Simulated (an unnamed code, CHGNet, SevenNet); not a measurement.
## YGe (Cmcm, No. 63, 4 atoms in the cell; start mp-9971): properties by level of theory

| level (code) | equilibrium volume per atom (Å³/atom) | enthalpy of formation (eV/atom) |
|---|---|---|
| CHGNet-r²SCAN | 23.04 | … |
| SevenNet-0 | 23.06 | … |
| PBE-D4 (unnamed code) | 22.29 | -0.948 |
| r²SCAN (unnamed code) | … | -0.996 |

**Question.** Complete the blanks.

**Answer.** 
- CHGNet-r²SCAN, enthalpy of formation (eV/atom): -1.043
- SevenNet-0, enthalpy of formation (eV/atom): -0.920
- r²SCAN (unnamed code), equilibrium volume per atom (Å³/atom): 22.73

Caveats: the relaxation could not lower the start's symmetry, so the cell can be a saddle point above a distorted one (CHGNet-r²SCAN, SevenNet-0, PBE-D4, r²SCAN). The unnamed code's density-functional and Hartree–Fock values are scalar-relativistic unless marked +SOC, with PAW data made under PBE.

The crystal itself was run without spin with PBE-D4, r²SCAN; a magnetic state was not tried in these runs.

Static lattice: no zero-point or thermal effects.

A start named mp-… is a Materials Project structure, which need not be a measured phase.
